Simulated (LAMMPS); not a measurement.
Simulation of a free film of Si (diamond structure), 20 Å thick, normal along [111] of the conventional cell, 768 atoms, heated at 2.5e+12 K/s.

Computed with classical MD, pair style meam/spline, file Si_2.meam.spline (LAMMPS).

Q: Give the first temperature step at which 5 % of the atoms have moved over 2 Å, the energy above the crystal at 0 K as this potential yields it.

A: first temperature step at which 5 % of the atoms have moved over 2 Å: 1923 K; energy above the crystal at 0 K: 0.134 eV/atom.
